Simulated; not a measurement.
## Response to strain in Pd

Base system: Pd in the fcc (Cu type) structure (space group Fm-3m, No. 225; a = 3.841 Å; relaxed with 0.1 eV smearing). Axes: x, y, z lie along the cube axes.

Strains are applied to the cell and any free atomic positions relax; under biaxial strain the out-of-plane vector relaxes too.

All numbers come from an electronic-structure code, LDA, PAW, cutoff 420 eV, spin-orbit coupling left out.

Candidates:
(a) biaxial strain +0.83 %, plane normal [111], relaxed out of plane
(b) biaxial strain −2.08 %, plane normal [111], relaxed out of plane
(c) biaxial strain +1.25 %, plane normal [111], relaxed out of plane
(d) biaxial strain −1.25 %, plane normal [111], relaxed out of plane

Question: Order them by out-of-plane strain, lowest first.

Answer: (c) biaxial strain +1.25 %, plane normal [111], relaxed out of plane (-1.16 %), (a) biaxial strain +0.83 %, plane normal [111], relaxed out of plane (-0.77 %), (d) biaxial strain −1.25 %, plane normal [111], relaxed out of plane (+1.20 %), (b) biaxial strain −2.08 %, plane normal [111], relaxed out of plane (+2.01 %)

Whether these cells are dynamically stable was not tested. The final runs are not spin-polarised.
